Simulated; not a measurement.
**Cubic perovskite RbZnF3**

These are r²SCAN (PAW) values and carry that method's errors.

Run with plane-wave cutoff 560 eV, 8×8×8 k mesh, Fermi–Dirac smearing 0.01 eV, scalar-relativistic PAW data made under PBE.

Cell (relaxed at this level):

Space group Pm-3m (No. 221); a = 4.107 Å, b = 4.107 Å, c = 4.107 Å, α = 90.00°, β = 90.00°, γ = 90.00°

| atom | site | symmetry | x | y | z |
|---|---|---|---|---|---|
| Rb | 1a | m-3m | 0.0000 | 0.0000 | 0.0000 |
| Zn | 1b | m-3m | 0.5000 | 0.5000 | 0.5000 |
| F | 3c | 4/mm.m | 0.0000 | 0.5000 | 0.5000 |

For cubic perovskite RbZnF3, the bulk modulus B0 is 83.3 GPa, the band gap comes out as 4.66 eV and the smallest direct gap on the k points sampled is 6.22 eV. The pressure derivative B′ of the bulk modulus is 4.7.

Spin–orbit coupling is not included.

Static lattice: no zero-point or thermal effects.

Computing time: very roughly 2.5 core-minutes.

The program is an electronic-structure code.
